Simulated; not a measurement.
Take ZnO in the wurtzite structure (space group P6_3mc, No. 186; a = 3.230 Å, c = 5.215 Å) as the base.

Method: PBEsol, PAW, cutoff 420 eV, scalar-relativistic without spin-orbit coupling.

One change was made to it. Results:

| quantity | base | after |
|---|---|---|
| band gap | 0.70 eV | zero |
| volume per atom | 11.78 Å³ | 14.49 Å³ |

Question: Which change produced these results?
(A) Zn → Zr
(B) Zn → Cr
(C) Zn → Ti

Answer: A, Zn → Zr. For comparison, the band gap in the other runs: Zn → Cr gives zero; Zn → Ti gives 0.23 eV.

Swap products start from the parent's structure and symmetry; they can be hypothetical, and stability was not tested. Starting moments died away in a run here; a magnetic solution may still exist. No Hubbard U is applied, and the spin state is the run's own (CrO without spin polarisation); such oxides and halides can in reality be antiferromagnetic insulators. No spin polarisation for ZrO and TiO. Whether a small gap is open or closed can change with the level of theory.
